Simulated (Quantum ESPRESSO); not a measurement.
Input and output of a self-consistent single point for a (101) slab of Ti (cut from a parent of space group no. 194; 8 atoms in the cell) (Quantum ESPRESSO)

Method: PBE, PseudoDojo standard norm-conserving (PBE) pseudopotentials (plane waves; Quantum ESPRESSO 7.5).

The input file:

```fortran
&CONTROL
  calculation = 'scf'
  prefix = 'pwscf'
  outdir = './tmp'
  pseudo_dir = './'
  tprnfor = .true.
  tstress = .true.
/
&SYSTEM
  ibrav = 0
  nat = 8
  ntyp = 1
  ecutwfc = 85
  occupations = 'smearing'
  smearing = 'fermi-dirac'
  degauss = 0.0036749
/
&ELECTRONS
  conv_thr = 1.0d-9
  mixing_beta = 0.2
/
ATOMIC_SPECIES
Ti    47.8670  Ti.upf
CELL_PARAMETERS {angstrom}
   2.879658000     0.000000000     0.000000000
  -1.439829000     5.190571000     0.000000000
   0.000000000     0.000000000    20.547400000
ATOMIC_POSITIONS {crystal}
Ti    0.938683000    0.377366000    0.292008000
Ti    0.592499000    0.684998000    0.382438000
Ti    0.323262500    0.146525000    0.400528000
Ti    0.977078500    0.454157000    0.490957000
Ti    0.707842000    0.915684000    0.509043000
Ti    0.361658000    0.223316000    0.599472000
Ti    0.092421500    0.684843000    0.617557000
Ti    0.746237500    0.992475000    0.707992000
K_POINTS {automatic}
8 8 1  0 0 0
```

The program printed (abridged):

```
     Message from routine setup:
     using ibrav=0 with symmetry is DISCOURAGED, use correct ibrav instead
     G-vector sticks info
     --------------------
     sticks:   dense  smooth     PW     G-vecs:    dense   smooth      PW
     Sum        1431    1431    407               219189   219189   33091

     bravais-lattice index     =            0
     lattice parameter (alat)  =       5.4418  a.u.
     unit-cell volume          =    2072.5715 (a.u.)^3
     number of atoms/cell      =            8
     number of atomic types    =            1
     number of electrons       =        96.00
     number of Kohn-Sham states=           58
     kinetic-energy cutoff     =      85.0000  Ry
     charge density cutoff     =     340.0000  Ry
     scf convergence threshold =      1.0E-09
     mixing beta               =       0.2000
     number of iterations used =            8  plain     mixing
     Exchange-correlation= PBE
                           (   1   4   3   4   0   0   0)

     crystal axes: (cart. coord. in units of alat)
               a(1) = (   1.000000   0.000000   0.000000 )
               a(2) = (  -0.500000   1.802496   0.000000 )
               a(3) = (   0.000000   0.000000   7.135361 )

     reciprocal axes: (cart. coord. in units 2 pi/alat)
               b(1) = (  1.000000  0.277393 -0.000000 )
               b(2) = (  0.000000  0.554786  0.000000 )
               b(3) = (  0.000000 -0.000000  0.140147 )

     ./Ti.upf
     Pseudo is Norm-conserving + core correction, Zval = 12.0
     Using radial grid of 1586 points,  6 beta functions with:

     atomic species   valence    mass     pseudopotential
     Ti               12.00    47.86700     Ti( 1.00)

      2 Sym. Ops. (no inversion) found ( 1 have fractional translation)

   Cartesian axes

     site n.     atom                  positions (alat units)
         1        Ti     tau(   1) = (   0.7500000   0.6802006   2.0835826  )
         2        Ti     tau(   2) = (   0.2500000   1.2347059   2.7288333  )
         3        Ti     tau(   3) = (   0.2500000   0.2641107   2.8579120  )
         4        Ti     tau(   4) = (   0.7500000   0.8186160   3.5031555  )
         5        Ti     tau(   5) = (   0.2500000   1.6505164   3.6322057  )
         6        Ti     tau(   6) = (   0.2500000   0.4025261   4.2774493  )
         7        Ti     tau(   7) = (  -0.2500000   1.2344265   4.4064923  )
         8        Ti     tau(   8) = (   0.2500000   1.7889319   5.0517787  )

     number of k points=    21  Fermi-Dirac smearing, width (Ry)=  0.0037
                       cart. coord. in units 2pi/alat
        k(    1) = (   0.0000000   0.0000000   0.0000000), wk =   0.0312500
        k(    2) = (   0.0000000   0.0693483   0.0000000), wk =   0.0625000
        k(    3) = (   0.0000000   0.1386966   0.0000000), wk =   0.0625000
   [... 18 lines left out ...]

     Dense  grid:   219189 G-vectors     FFT dimensions: (  32,  60, 240)

     Initial potential from superposition of free atoms

     starting charge      95.9873, renormalised to      96.0000

     negative rho (up, down):  1.500E-05 0.000E+00

     Self-consistent Calculation

     iteration #  1     ecut=    85.00 Ry     beta= 0.20
     Davidson diagonalization with overlap
     ethr =  1.00E-02,  avg # of iterations =  2.8

     negative rho (up, down):  2.583E-07 0.000E+00

     total energy              =    -945.04797753 Ry
     estimated scf accuracy    <      13.75688692 Ry

     iteration #  2     ecut=    85.00 Ry     beta= 0.20
     Davidson diagonalization with overlap
     ethr =  1.00E-02,  avg # of iterations =  8.3

     total energy              =    -943.80600903 Ry
     estimated scf accuracy    <     270.53158243 Ry

     iteration #  3     ecut=    85.00 Ry     beta= 0.20
     Davidson diagonalization with overlap
     ethr =  1.00E-02,  avg # of iterations =  5.6

     total energy              =    -948.97814710 Ry
     estimated scf accuracy    <      12.86509370 Ry

   [... 41 blocks of this kind left out ...]

     iteration # 45     ecut=    85.00 Ry     beta= 0.20
     Davidson diagonalization with overlap
     c_bands:  1 eigenvalues not converged
     ethr =  2.19E-12,  avg # of iterations =  5.4

     total energy              =    -949.31484329 Ry
     estimated scf accuracy    <          1.5E-09 Ry

     iteration # 46     ecut=    85.00 Ry     beta= 0.20
     Davidson diagonalization with overlap
     ethr =  1.59E-12,  avg # of iterations =  5.4

     End of self-consistent calculation

          k = 0.0000 0.0000 0.0000 ( 27319 PWs)   bands (ev):

   -52.7325 -52.7324 -52.3237 -52.2674 -52.2153 -52.1806 -52.1800 -52.1770
   -29.1603 -29.1580 -29.0859 -29.0825 -28.9130 -28.8220 -28.8139 -28.7372
   -28.6455 -28.6455 -28.5114 -28.4565 -28.4302 -28.3545 -28.3388 -28.3183
   -28.3131 -28.2925 -28.2786 -28.2761 -28.2453 -28.2057 -28.1883 -28.1544
    -1.3533  -0.2070   0.9845   1.9079   2.0507   2.1172   2.1589   2.5489
     3.1760   3.3352   3.4977   3.7442   4.1661   4.3569   4.4040   4.4672
     4.7013   4.9356   4.9668   5.0297   5.3939   5.4121   5.4860   5.5161
     5.5513   5.6361

          k = 0.0000 0.0693 0.0000 ( 27287 PWs)   bands (ev):

   -52.7324 -52.7324 -52.3194 -52.2645 -52.2145 -52.1947 -52.1824 -52.1687
   -29.1575 -29.1554 -29.0860 -29.0830 -28.8969 -28.8235 -28.7853 -28.7267
   -28.6458 -28.6457 -28.5215 -28.4809 -28.4135 -28.3517 -28.3505 -28.3296
   -28.3141 -28.2922 -28.2830 -28.2701 -28.2487 -28.2079 -28.2048 -28.1565
    -1.2504  -0.1168   1.0492   1.8265   1.9794   2.0785   2.1929   2.5403
     3.1847   3.3367   3.4819   3.7525   4.0961   4.3764   4.4463   4.5066
     4.6833   4.8325   4.9534   5.0752   5.2752   5.3715   5.4154   5.4351
     5.5634   5.5950

   [... 19 blocks of this kind left out ...]

     the Fermi energy is     4.3864 ev

!    total energy              =    -949.31484329 Ry
     estimated scf accuracy    <          7.3E-10 Ry
     smearing contrib. (-TS)   =      -0.00881006 Ry
     internal energy E=F+TS    =    -949.30603323 Ry

     The total energy is F=E-TS. E is the sum of the following terms:
     one-electron contribution =   -4605.82924865 Ry
     hartree contribution      =    2302.83695537 Ry
     xc contribution           =    -139.34134034 Ry
     ewald contribution        =    1493.02760039 Ry

     convergence has been achieved in  46 iterations

     Forces acting on atoms (cartesian axes, Ry/au):

     atom    1 type  1   force =     0.00000000   -0.00247947    0.03239991
     atom    2 type  1   force =     0.00000000   -0.01467284   -0.02331317
     atom    3 type  1   force =     0.00000000    0.01459781   -0.01752413
     atom    4 type  1   force =     0.00000000    0.00467137    0.00309134
     atom    5 type  1   force =     0.00000000   -0.00467367   -0.00310394
     atom    6 type  1   force =     0.00000000   -0.01459695    0.01752754
     atom    7 type  1   force =     0.00000000    0.01467512    0.02332868
     atom    8 type  1   force =     0.00000000    0.00247862   -0.03240623

     Total force =     0.068804     Total SCF correction =     0.000078

          total   stress  (Ry/bohr**3)                   (kbar)     P=       -7.16
   0.00001337   0.00000000   0.00000000            1.97        0.00        0.00
   0.00000000  -0.00007359   0.00002797            0.00      -10.83        4.11
   0.00000000   0.00002797  -0.00008580            0.00        4.11      -12.62

   JOB DONE.
```

The run converged in 46 iterations.

The starting cell comes from a database of computed structures (which also holds hypothetical and non-ambient phases and stackings), without a prior relaxation at this level. The slab is cut from that crystal, and its faces are unrelaxed. Its lattice was rescaled in the plane by a random factor within 2.5 % of one. Spin polarisation is off.

Cost on one core of a shared machine: roughly 70 min.
